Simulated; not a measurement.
(SrO)6/(BaO)6 rock salt (001) superlattice on SrO, space group P4/nmm.

The geometry comes from a PBE relaxation.

```xyz
24
Lattice="3.6736 0.0000 0.0000 0.0000 3.6736 0.0000 0.0000 0.0000 33.6546" Properties=species:S:1:pos:R:3 pbc="T T T"
Sr     0.0000     0.0000     0.0798
O      1.8368     1.8368     0.0741
Sr     1.8368     1.8368     2.6742
O      0.0000     0.0000     2.6754
Sr     0.0000     0.0000     5.2722
O      1.8368     1.8368     5.2719
Sr     1.8368     1.8368     7.8698
O      0.0000     0.0000     7.8701
Sr     0.0000     0.0000    10.4678
O      1.8368     1.8368    10.4666
Sr     1.8368     1.8368    13.0622
O      0.0000     0.0000    13.0679
Ba     0.0000     0.0000    15.8272
O      1.8368     1.8368    15.6439
Ba     1.8368     1.8368    18.9190
O      0.0000     0.0000    19.1243
Ba     0.0000     0.0000    21.8511
O      1.8368     1.8368    21.6444
Ba     1.8368     1.8368    24.9456
O      0.0000     0.0000    25.1522
Ba     0.0000     0.0000    27.8776
O      1.8368     1.8368    27.6724
Ba     1.8368     1.8368    30.9695
O      0.0000     0.0000    31.1527
```

All values below come from HSE06 with spin-orbit coupling (plane waves to 420 eV, PAW).  Its k-point mesh 5×5×1, Fermi–Dirac width 0.01 eV. HSE06 ran on meshes of its own (5×5×1); its edges and gaps are taken over the mesh and over extra points off it, mostly where PBE has its edges.

Q: List the levels next to the gap at (0.500, 0.500, 0.000) of this cell's own (folded) zone, from the top of the valence band (the table ends after a fixed count of bands, which can cut a degenerate set).

A: 
```json
[
 {"band": "v8", "E − E_v (eV)": "-0.027"},
 {"band": "v7", "E − E_v (eV)": "-0.027"},
 {"band": "v6", "E − E_v (eV)": "-0.027"},
 {"band": "v5", "E − E_v (eV)": "-0.027"},
 {"band": "v4", "E − E_v (eV)": "0.000"},
 {"band": "v3", "E − E_v (eV)": "0.000"},
 {"band": "v2", "E − E_v (eV)": "0.000"},
 {"band": "v1", "E − E_v (eV)": "0.000"},
 {"band": "c1", "E − E_v (eV)": "3.355"},
 {"band": "c2", "E − E_v (eV)": "3.355"},
 {"band": "c3", "E − E_v (eV)": "3.355"},
 {"band": "c4", "E − E_v (eV)": "3.355"},
 {"band": "c5", "E − E_v (eV)": "3.644"},
 {"band": "c6", "E − E_v (eV)": "3.644"},
 {"band": "c7", "E − E_v (eV)": "3.644"},
 {"band": "c8", "E − E_v (eV)": "3.644"}
]
```
